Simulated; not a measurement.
Spacing of the highest filled and lowest empty level at the zone centre in eight small model glasses of hand-chosen composition and density, fast-quenched (anions pushed apart in CHGNet runs), each at its PBE geometry, by PBE and by r2SCAN (plane waves, PAW). The cells are the first eight to finish that balance their formal charges, show no moments and no lower geometry on charging where those were tested, and have a gap at both levels; defect levels can set the spacings.

```csv
cell,quench by,pressure (GPa),levels at the gap,PBE (eV),"experiment, tabulated (eV)"
Hf20Al20O70,CHGNet,0.0,localised at the filled edge,3.73,-
Si28C16N24O4H8,CHGNet,-2.9,spread,1.00,-
Si28C28H20,CHGNet,2.4,spread,0.57,-
Si24O49Ba,CHGNet,-1.0,localised at the filled edge,3.71,-
Si24O51Sb2,CHGNet,0.8,localised at the empty edge,3.56,-
Si30N44Zr3,CHGNet,2.5,localised at the filled edge,0.94,-
Si30N42Mg3,CHGNet,-2.3,localised at the filled edge,2.09,-
Si20O32C6H16,CHGNet,0.0,localised at the filled edge,1.01,-
```

**Question.** What does r2SCAN give, and how does it move these values against PBE?

**Answer.** Hf20Al20O70 4.27, Si28C16N24O4H8 1.12, Si28C28H20 0.65, Si24O49Ba 4.37, Si24O51Sb2 3.97, Si30N44Zr3 1.19, Si30N42Mg3 2.53, Si20O32C6H16 1.29 eV. It raises them by +0.08 to +0.66 eV, +0.35 eV on average. A straight line through the eight gives r2SCAN = 1.13 × PBE +0.08 eV, with a scatter of 0.08 eV.
